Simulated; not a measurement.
Subject: the formation energy of NaC8 (P6/mmm) from the elements. Reaction: Na (bcc) + 8 C (graphite) → NaC8 (P6/mmm). The sign is products less reactants. The value is per atom of the solid.

NaC8 (P6/mmm), 9 atoms in the cell; this is a structure built by hand that this text hasn't matched to a measured one, k-point mesh 8×12×12 on the run's own vectors.
```yaml
crystal:
  lattice:
    - [0.00000, 0.00000, 4.49868]
    - [4.97606, 0.00000, 0.00000]
    - [-2.48803, 4.30939, 0.00000]
  atoms:
    - { symbol: C, position: [0.50000, 0.16733, 0.33467] }
    - { symbol: C, position: [0.50000, 0.33467, 0.16733] }
    - { symbol: C, position: [0.50000, 0.16733, 0.83267] }
    - { symbol: C, position: [0.50000, 0.33333, 0.66667] }
    - { symbol: C, position: [0.50000, 0.66667, 0.33333] }
    - { symbol: C, position: [0.50000, 0.83267, 0.16733] }
    - { symbol: C, position: [0.50000, 0.66533, 0.83267] }
    - { symbol: C, position: [0.50000, 0.83267, 0.66533] }
    - { symbol: Na, position: [0.00000, 0.00000, 0.00000] }
```

Na (bcc, Im-3m), 1 atom in the cell, k-point mesh 20×20×20 on the run's own vectors. Conventional cell: a = b = c = 4.083 Å, α = β = γ = 90.00°.

C (graphite, P6₃/mmc), 4 atoms in the cell, k-point mesh 18×18×6 on the run's own vectors. Conventional cell: a = b = 2.4650 Å, c = 6.7419 Å, α = β = 90.00°, γ = 120.00°.

All numbers come from an electronic-structure code, plane waves with PAW, the program's default PAW set, cutoff 420 eV, 500 eV for r2SCAN. The structures are at rest with PBE+D3(BJ); other levels are single points on them. Neutral cells; Fermi-Dirac smearing of at most 0.10 eV in the solids, energies taken to zero width. The lattices are those relaxed with PBE+D3(BJ), so at other levels the solids can be strained, which adds to the spread. A dispersion term (D3(BJ), or D4 for r2SCAN) was computed beside these levels and is taken off wherever the name lacks it. No zero-point or thermal terms. The structures are the rest points that the relaxations reached, not proven lowest.

Question: Give the value at the level r2SCAN+D4.

Answer: 0.02 eV/atom, for Na (bcc) + 8 C (graphite) → NaC8 (P6/mmm).

Question: List the value at PBE and r2SCAN, both without dispersion, and say how far the levels part.

Answer: 
```csv
Functional,value (eV/atom),less r2SCAN+D4
PBE,0.01,-0.01
r2SCAN,0.00,-0.02
```

The levels span 0.02 eV/atom. Between r2SCAN+D4 and r2SCAN, the difference is the dispersion term alone.
